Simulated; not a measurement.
Substrate model: alpha-Al2O3(0001), fully hydroxylated, (sqrt3 x sqrt3)R30 cell, 3 oxygen layers, lowest OH layer fixed; cell 8.3 x 8.3 Å at 120°; about 4 Å thick over the host's atoms, 18 atoms held. These are PBE-D3(BJ) (plane waves to 420 eV, PAW) values and carry that method's errors. Sampling: 1x1x1 k points. The slab states were run without spin polarisation. Results hold for this slab, coverage and mesh. All energies are electronic energies at 0 K, without vibrations. Each state was relaxed from one prepared geometry.

One H2O a cell is brought to the surface left by an earlier step (GeCl4 exchanges a ligand with a surface O-H group and HCl forms), after HCl has left. Relaxed result near the molecule:

```
atom     x (Å)  y (Å)   z (Å)
------  ------  -----  ------
O(1)    -1.743  2.870   6.212
O(2)    -4.038  6.962   6.088
O(3)    -3.775  4.228   6.221
O(4)     0.809  4.138   6.122
O(6)    -1.610  5.418   6.224
O(7)    -4.014  1.243   6.162
Al(13)  -2.424  4.137   4.850
H(49)   -0.762  2.872   6.306
H(50)   -3.991  7.082   7.053
H(52)    0.978  4.212   7.073
H(54)   -2.084  6.282   6.204
H(55)   -4.510  2.072   6.291
H(56)   -6.627  2.817   7.143
Ge(a0)  -2.688  4.238   7.699
Cl(a1)  -3.175  6.123   8.811
Cl(a2)  -0.808  3.833   8.839
Cl(a4)  -3.983  2.869   8.881
O(b0)   -3.459  4.333  11.978
H(b1)   -3.495  3.845  11.138
H(b2)   -2.693  3.955  12.438
```

Problem. What is the adsorption energy against the free H2O and the slab before, and how much of it is dispersion?

Solution. -0.13 eV (negative: bound); the D3 term gives -0.07 eV of it. Its closest contacts to the rest of the cell: H(b1)...Cl(a4) 2.51 Å, H(b1)...Cl(a1) 3.27 Å, O(b0)...Cl(a4) 3.47 Å.
